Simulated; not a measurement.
A run: PbTiO3 with a change (biaxial strain +3.93 %, plane normal [111], relaxed out of plane); PBE, scalar-relativistic without spin-orbit coupling.

Input:

Input:
```yaml
crystal:
  lattice:
    - [5.8298480512, 0, 0]
    - [2.9149240256, 5.0487965125, 0]
    - [2.9149240256, -1.6829321708, 2.245028384]
  atoms:
    - { symbol: Pb, position: [0, 0, 0] }
    - { symbol: Ti, position: [0, 0.5, 0.5] }
    - { symbol: O, position: [0, 0.5, 0] }
    - { symbol: O, position: [0.5, 0.5, 0] }
    - { symbol: O, position: [0.5, 0, 0] }
basis: { ecutwfc: 420, ecutrho_ratio: 4, xc_grid: 2, fft_grid_basis: typed }
kpoints: { mp_grid: { grid: [8, 8, 8] } }
hamiltonian:
  xc: pbe
  dispersion: none
  pseudopotentials: { kind: paw }
scf: { occupations: { method: fermi_dirac, width: 0.05 } }
relax: { f_tol: 0.005, max_steps: 50, cell: { stress_tol: 0.01, fix: [a, b, gamma] } }
output: { forces: true, stress: true }
checkpoint: { write: state.ck, write_every: 1000 }
```

Output (explanatory and most iteration lines left out):

```
Relaxation: its limit of steps is 50 (relax.max_steps)
Pseudopotential: Pb, paw, valence charge 14
Pseudopotential: Ti, paw, valence charge 12
Pseudopotential: O, paw, valence charge 6
Crystal: 5 atoms, lattice volume = 66.080 Å³
Basis set: ecut = 420 eV, 1297 PW (Γ), exchange–correlation on 80×80×60 points (8 copies of the dense FFT grid, shifted against one another)
Bands: 27, of which v1, the nominal top of the filled ones, is band 22 counted from 1 (21 counted from 0)
Symmetry: 12 space group operations
Space group: R-3m (ITA 166), of the structure as read, at distance tolerance 4.0e-5 Å
k-points: 65 of 512
Functional: x = pbe(κ = 0.804, μ = 0.2195149727645171), c = pbe(β = 0.06672455060314922)
SCF iter   1: F=—  HF=-16112.149040 eV  |F-HF|=—  |Δ(HF+E_count)|=         —  Δρ=1.48e-3  dr2=7.58e-4  ethr=1.77e-3  ⟨swp⟩=6.5  Hψ=8396  notcnv=0
SCF iter   2: F=—  HF=-16112.149201 eV  |F-HF|=—  |Δ(HF+E_count)|=   1.61e-4  Δρ=7.74e-4  dr2=2.64e-4  ethr=1.72e-6  ⟨swp⟩=2.1  Hψ=3131  notcnv=0
SCF 1 converged in 6 iterations: F = -16112.149304 eV  dr2 = 9.67e-9
relax step   1: F+E_penalty+E_count = -16112.14930410 eV  Δ(F+E_penalty+E_count) = +0.000e0 eV  max|allowed force component| = 3.839e-29 eV/Å  Δτ_max = 0.0000 Å  P = -8.574 GPa  Ω = 66.080 Å³  fix = [a, b, gamma]  reactions: a -12.018, b -12.018 GPa  (6 SCF iters, dr2 threshold 1.00e-7 eV, accepted)
[... steps on the carried basis left out ...]
relax step   5: F+E_penalty+E_count = -16112.15170883 eV  Δ(F+E_penalty+E_count) = -5.987e-5 eV  max|allowed force component| = 9.044e-29 eV/Å  Δτ_max = 0.0000 Å  P = -7.701 GPa  Ω = 65.669 Å³  energy of the carried Pulay correction = +5.625e-5 eV  fix = [a, b, gamma]  reactions: a -11.552, b -11.552 GPa  (6 SCF iters, dr2 threshold 1.24e-8 eV, accepted)
Crystal: 5 atoms, lattice volume = 65.669 Å³
SCF iter   1: F=—  HF=-16112.151644 eV  |F-HF|=—  |Δ(HF+E_count)|=         —  Δρ=2.85e-6  dr2=1.14e-9  ethr=1.04e-8  ⟨swp⟩=3.7  Hψ=13527  notcnv=0
SCF iter   2: F=—  HF=-16112.151657 eV  |F-HF|=—  |Δ(HF+E_count)|=   1.37e-5  Δρ=1.36e-6  dr2=2.25e-10  ethr=2.59e-12  ⟨swp⟩=3.1  Hψ=3847  notcnv=0
SCF 6 converged in 8 iterations: F = -16112.151657 eV  dr2 = 2.90e-16
SCF converged after 8 iterations
Free energy (F): -16112.151657 eV
Internal energy: -16112.151657 eV  (E = F + TS)
E sigma→0 (E₀):  -16112.151657 eV
Fermi energy:    10.390701 eV
--- Forces (eV/Å), atoms counted from 1 ---
  atom   1  Pb     0.00000000     0.00000000     0.00000000
  atom   2  Ti    -0.00000000    -0.00000000     0.00000000
  atom   3  O      0.00000000    -0.00000000     0.00000000
  atom   4  O      0.00000000    -0.00000000    -0.00000000
  atom   5  O     -0.00000000    -0.00000000     0.00000000
--- Stress (GPa, compression-positive) ---
      -11.551830      -0.000000       0.000000
       -0.000000     -11.551830       0.000000
        0.000000       0.000000      -0.002847
  P = ⅓ Tr σ = -7.7022 GPa (-77.022 kbar)
--- Relaxed structure (4 steps of the walk, 4 accepted, 2 SCFs on fresh bases) ---
  cell:  # Å, volume = 65.6686 Å³
    - [5.829848051175519, -1.7209352966415625e-41, -4.469572561264258e-34]
    - [2.9149240255877595, 5.048796512521202, -3.748131450697191e-11]
    - [2.9149240255877595, -1.6829321708238376, 2.2310688603268507]
  atoms:
    - { symbol: Pb, position: [-6.689656510977003e-36, 9.531826749802932e-37, 2.8595480249657294e-36] }
    - { symbol: Ti, position: [-1.1102230246251565e-16, 0.5, 0.5] }
    - { symbol: O, position: [-3.3150538941845704e-17, 0.5, 0.0] }
    - { symbol: O, position: [0.5, 0.5, 0.0] }
    - { symbol: O, position: [0.49999999999999994, -2.6212523561128745e-36, -7.863757068419972e-36] }
```

With Pb present, leaving out spin-orbit coupling can change the band edges. Whether these cells are dynamically stable was not tested. All final runs are without spin polarisation. The cell was made from PbTiO$_{3}$ in the cubic perovskite structure (space group Pm-3m, No. 221) by this change: biaxial strain +3.93 %, plane normal [111], relaxed out of plane. Many cubic perovskites are stable only at high temperature; tilts and polar distortions were not tested. This is not the structure that PbTiO3 has at room temperature and ambient pressure.
